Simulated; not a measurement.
**A computed series for WSi2: response to strain**

Consider WSi$_{2}$ (space group I4/mmm, No. 139; relaxed with 0.1 eV smearing).

```yaml
crystal:
  lattice:
    - [-1.60119, 1.60119, 3.90885]
    - [1.60119, -1.60119, 3.90885]
    - [1.60119, 1.60119, -3.90885]
  atoms:
    - { symbol: Si, position: [0.66552, 0.66552, 0.00000] }
    - { symbol: Si, position: [0.33448, 0.33448, 0.00000] }
    - { symbol: W, position: [0.00000, 0.00000, 0.00000] }
```

Cartesian axes are those of the cell as printed.

Strains are applied to the cell and any free atomic positions relax.

Calculations: PBEsol (plane waves to 420 eV, PAW, spin-orbit coupling left out).

Candidates:
(a) tensor shear ε_xz = +0.57 %
(b) tensor shear ε_xz = +0.86 %
(c) tensor shear ε_xz = +2.00 %
(d) tensor shear ε_xz = +1.14 %

Notes on the quantities. energy relative to the base: free energy F.

Q: Order them by energy relative to the base, lowest first.

A: (a) tensor shear ε_xz = +0.57 % (+1.1 meV/atom), (b) tensor shear ε_xz = +0.86 % (+2.6 meV/atom), (d) tensor shear ε_xz = +1.14 % (+4.5 meV/atom), (c) tensor shear ε_xz = +2.00 % (+14 meV/atom)

Stability against distortions was not tested. All final runs are without spin polarisation.

The program is a quantum-chemistry and plane-wave code.
